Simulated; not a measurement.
Base system: Lu in the hcp (Mg type) structure (space group P6_3/mmc, No. 194; a = 3.5062 Å, c = 5.4820 Å; relaxed with 0.1 eV smearing). Axes: x lies along a and z along c of the hexagonal cell.

The values are results of PBE (PAW; 420 eV plane waves; no spin-orbit coupling), not measurements.

One thing is altered: the cell is scaled by 0.9700 in all directions; the atoms relax in the strained cell.

Task: Predict the stress tensor and what it implies for the stiffness.

Result: Stress of the strained cell less that of the base (GPa, compression positive):
```
    4.9     0.0     0.0
    0.0     4.9     0.0
    0.0     0.0     4.8
```

Then B = −ΔP/(ΔV/V₀) with ΔV/V₀ = -0.0873 gives secant stiffness values (nonlinear terms included at this strain): B (at held cell shape, above the free-shape value) ≈ 56 GPa.

As a check, the harmonic strain energy −½ V₀ Δσ:ε is 40 meV/atom; the computed energy rise is 36 meV/atom.

No phonon test of stability was made.
